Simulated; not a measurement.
System: antifluorite Na2S. Method: PBE (plane waves, PAW).

Run with plane-wave cutoff 520 eV, 10×10×10 k mesh, scalar-relativistic PAW data made under PBE.

Cell (relaxed at this level):

```
Na2S
1.0
    0.00000     3.28397     3.28397
    3.28397     0.00000     3.28397
    3.28397     3.28397     0.00000
Na S
2 1
Direct
  0.25000   0.25000   0.25000
  0.75000   0.75000   0.75000
  0.00000   0.00000   0.00000
```

Task: Estimate the elastic constant C11, Voigt–Reuss–Hill bulk modulus, Poisson ratio, Young modulus, elastic constant C12 and elastic constant C44 that the calculation returns.

Result: 
- elastic constant C11 = 53.7 GPa
- Voigt–Reuss–Hill bulk modulus = 28.1 GPa
- Poisson ratio = 0.235
- Young modulus = 44.7 GPa
- elastic constant C12 = 15.3 GPa
- elastic constant C44 = 17.4 GPa

Elastic constants are with the ions relaxed.

The computed numbers hold no vibrational or temperature effects.

Cost on a shared machine: about 4 core-minutes (a rough figure).
